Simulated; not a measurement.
Band offset of MgTe/CdTe (0001) on MgTe by the potential line-up, from a (0001) superlattice of 12 layers of MgTe and 6 of CdTe (both in the wurtzite type), in-plane lattice that of MgTe; the cell holds Mg12Te18Cd6 (MgTe and CdTe held in this type, which need not be the stable form). Offsets are the edge of CdTe less that of MgTe.

Levels used, each named beside its values: PBE (plane waves to 420 eV, PAW); HSE06 (plane waves to 420 eV, PAW). Geometries and values that name no level are of the first. Spin–orbit coupling is left out; with elements this heavy it can move edges by tenths of an eV. Its k-point mesh 6×6×1, Fermi–Dirac width 0.01 eV. HSE06 ran on meshes of its own (6×6×3); its edges and gaps are taken over the mesh and over extra points off it, mostly where PBE has its edges.

```json
[
 {"quantity (eV)": "valence edge over the bulk's mean potential (HSE06)", "MgTe": "-0.937", "CdTe": "-0.491"},
 {"quantity (eV)": "conduction edge over the same (HSE06)", "MgTe": "2.277", "CdTe": "0.961"}
]
```

In the superlattice the mean electrostatic potential energy in CdTe lies +0.221 eV against that in MgTe (PBE).

Q: Work out the offsets and the type of alignment.

A: Valence: -0.491 − (-0.937) + (+0.221) = +0.667 eV. Conduction: 0.961 − (2.277) + (+0.221) = -1.095 eV. The junction is type I (straddling).
